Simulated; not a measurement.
V_S in TiS2 (P-3m1) (start: the S site; 72-site cell, 4×3×3 shifted sampling), charge 0, run without a magnetic moment. The perfect cell isn't quite at rest, so the formation energy may come out somewhat too low. Computed with PBE-D3(BJ), PAW (plane waves to 420 eV).

total energy of the defect cell: -102508.0502 eV
total energy of the perfect cell: -103412.2129 eV
μ(S) in S8 molecule in a box, atoms added −1: -902.1228 eV
Δμ(S), S-rich: 0.000 eV

Question: Work out the formation energy.

Answer: E_f = E(defect) − E(perfect) − Σ n μ = 904.163 − (902.123) = 2.04 eV.
